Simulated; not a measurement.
```
Ru
1.0
    2.71661     0.00000     0.00000
   -1.35831     2.35266     0.00000
    0.00000     0.00000    17.28073
Ru
8
Direct
  0.00000   0.00000   0.00000
  0.66667   0.33333   0.12507
  0.33333   0.66667   0.25241
  0.66667   0.33333   0.37518
  0.33333   0.66667   0.50000
  0.66667   0.33333   0.62482
  0.33333   0.66667   0.74759
  0.66667   0.33333   0.87493
```

These are PBE (plane waves to 420 eV, PAW) values and carry that method's errors. No spin–orbit coupling; the runs are not spin-polarised. Its k-point mesh 27×27×6, Fermi–Dirac width 0.1 eV.

Task: Which polytype is this, and how does it compare with the cubic form?

Result: Ru 8H (hchhhhhc), stacking ACBCBCBC, hexagonality 75 %, space group P-6m2 (a stacking that need not occur in nature); -76 meV/atom against 3C, layer spacing over a = 0.7951 (ideal 0.8165).
